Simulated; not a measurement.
Base system: As in the A7 type structure (space group R-3m, No. 166; a = 3.7835 Å, c = 10.1093 Å (hexagonal axes); layered).

All numbers come from PBE-D3(BJ) (PAW; 420 eV plane waves; no SOC).

Each stacking is fully relaxed; shifts [u, v] are in units of the layer's in-plane vectors (at 120° in hexagonal layers), while a₁, a₂ are such vectors taken at 60°.

One change was made to it. Results:

The density drops by 0.48 g/cm³ (5.96 g/cm³ → 5.48 g/cm³); the energy rises by 0.05 eV/atom (to 0.01 eV only: unlike meshes or grids); the shortest interatomic distance drops by 0.030 Å (2.535 Å → 2.505 Å); the band gap is still zero.

### Question
Which change produced these results?
A) two layers a cell, second shifted by (a₁+a₂)/3, start P-3m1
B) one layer a cell, next layer shifted by [0, 0], start P-3m1
C) two layers a cell, second turned by 180° and shifted by 2(a₁+a₂)/3, start P6_3/mmc
D) two layers a cell, second turned by 180° and shifted by [0, 0], start P6_3mc

### Answer
D, two layers a cell, second turned by 180° and shifted by [0, 0], start P6_3mc. For comparison, the density in the other runs: two layers a cell, second shifted by (a₁+a₂)/3, start P-3m1 gives 5.10 g/cm³; one layer a cell, next layer shifted by [0, 0], start P-3m1 gives 5.35 g/cm³; two layers a cell, second turned by 180° and shifted by 2(a₁+a₂)/3, start P6_3/mmc gives 4.33 g/cm³.

Stability against distortions was not tested.
